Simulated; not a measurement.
For ZnS (P6₃mc, No. 186, 12 atoms in the cell; start COD 9013162; 6H polytype, not the common 2H wurtzite), PBE (plane waves, PAW) gives:

equilibrium lattice constant a: 3.848 Å
c axis length: 18.876 Å
cohesive energy: 2.90 eV/atom

**Question.** What does r²SCAN+rVV10 (plane waves, PAW) give for the same quantities?

**Answer.** 
- lattice constant a: 3.795 Å (decreases by 1.4 %)
- lattice parameter c: 18.625 Å (decreases by 1.3 %)
- cohesive energy: 3.35 eV/atom (rises by 0.45 eV/atom)

Changes are worked out from the printed values.

Unless a cell is named, each level is at its own relaxed cell (PBE 20.17, r²SCAN+rVV10 19.36 Å³/atom).

Caveats: the relaxation could not lower the start's symmetry, so the cell can be a saddle point above a distorted one (PBE, r²SCAN+rVV10). The program's density-functional and Hartree–Fock values are scalar-relativistic unless marked +SOC, with PAW data made under PBE.
